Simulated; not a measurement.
**What tensor shear ε_yz = +2.79 % does to KTaO3**

The parent structure is KTaO3 in the cubic perovskite structure (space group Pm-3m, No. 221; a = 4.023 Å). Axes: x, y, z lie along the cube axes.

It is then changed as follows: tensor shear ε_yz = +2.79 % (engineering shear γ = 0.0558); the atoms relax in the strained cell.

Calculations: PBE (plane waves to 420 eV, PAW, no SOC), earlier PAW set. k-mesh 8×8×8 (Γ-centred); smearing 0.05 eV (Fermi–Dirac).

| quantity | base | changed | shift |
|---|---|---|---|
| volume per atom | 13.02 Å³ | 13.01 Å³ | -0.01 Å³ |
| space group | Pm-3m (No. 221) | Cmmm (No. 65) | – |
| shortest interatomic distance | 3.801 bohr | 3.801 bohr | 0.000 bohr |
| energy relative to the base (free energy F) | 0 meV/atom | +13 meV/atom | +13 meV/atom |
| pressure (mean of the normal stresses, compression positive) | 0.00 GPa | 0.12 GPa | +0.12 GPa |
| band gap | 2.17 eV | 2.04 eV | -0.13 eV |
| gap character | – | indirect, T → Γ | – |
| smallest direct gap | 2.81 eV | 2.56 eV | -0.25 eV |
| stress (xx, yy, zz, yz, xz, xy; compression positive) | – | (0.09, 0.14, 0.14, -5.54, 0.00, 0.00) GPa | – |

Spin-orbit coupling, missing from the scalar runs, can matter with Ta. No phonon test of stability was made. k-point labels follow each cell's own Brillouin zone.

The program is a quantum-chemistry and plane-wave code.
